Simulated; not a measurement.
The structure below was relaxed with PBE (PAW, scalar-relativistic without spin-orbit coupling).

```xyz
4
Lattice="0.0000 3.1129 3.1129 3.1129 0.0000 3.1129 3.1129 3.1129 0.0000" Properties=species:S:1:pos:R:3 pbc="T T T"
Os     4.6694     4.6694     4.6694
W      3.1129     3.1129     3.1129
Os     1.5565     1.5565     1.5565
Os     0.0000     0.0000     0.0000
```

Q: Find the space group and the Wyckoff positions.

A: Space group Fm-3m (No. 225); a = b = c = 6.2259 Å, α = β = γ = 90.00°

```
atom  site  symmetry       x       y       z
----  ----  --------  ------  ------  ------
Os      8c      -43m  0.2500  0.2500  0.2500
W       4b      m-3m  0.5000  0.5000  0.5000
Os      4a      m-3m  0.0000  0.0000  0.0000
```

Q: Describe the coordination.

A: The crystal has 16 atoms in its conventional cell. Lattice parameters: a = b = c = 6.2259 Å, α = β = γ = 90.00°. Os1 sees 4 Os at 2.696 Å and 6 Os at 3.113 Å and 4 W at 2.696 Å. W sees 8 Os at 2.696 Å and 6 Os at 3.113 Å. Os2 sees 8 Os at 2.696 Å and 6 W at 3.113 Å. (Neighbours: up to the widest gap in distance over summed covalent radii, below 1.35, at either atom.)

This Os3W cell is hypothetical: one ordered arrangement of Os and W on a bcc lattice. Relaxations can't break the symmetry they start with, and stability was not tested. No spin polarisation for Os3W.
